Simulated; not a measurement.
wurtzite CdS, (11-20) cell, strained to InP (held in plane at the PBE lattice of wurtzite InP, not of its stable zinc-blende phase): strain +0.24 and +1.06 % in plane, -0.63 % along the normal after relaxing.

```
CELL_PARAMETERS angstrom
      7.28555     0.00000     0.00000
      0.00000     6.90156     0.00000
      0.00000     0.00000     4.16988
ATOMIC_POSITIONS crystal
  Cd 0.99986 0.00093 0.00000
  S  0.99885 0.37507 0.00000
  Cd 0.66680 0.50093 0.00000
  S  0.66782 0.87507 0.00000
  Cd 0.49986 0.00093 0.50000
  S  0.49885 0.37507 0.50000
  Cd 0.16680 0.50093 0.50000
  S  0.16782 0.87507 0.50000
```

Methods: PBE (plane waves to 420 eV, PAW); r2SCAN (plane waves to 500 eV, PAW); HSE06 (plane waves to 420 eV, PAW). Geometries and values that name no level are of the first. No spin–orbit coupling; PBE gaps are too small against experiment. Its k-point mesh 4×5×7, Fermi–Dirac width 0.01 eV. HSE06 ran on meshes of its own (3×3×5); its edges and gaps are taken over the mesh and over extra points off it, mostly where PBE has its edges.

All levels ran on one geometry.

```csv
level,mesh,gap (eV),valence edge over the mean potential (eV),conduction edge (eV)
PBE,4×5×7,1.06,0.87,1.93
r2SCAN,4×5×7,1.51,0.60,2.12
HSE06,3×3×5,?,?,?
```

Question: What belongs in the gaps?

Answer: 
- HSE06, gap (eV): 2.07
- HSE06, valence edge over the mean potential (eV): 0.23
- HSE06, conduction edge (eV): 2.30
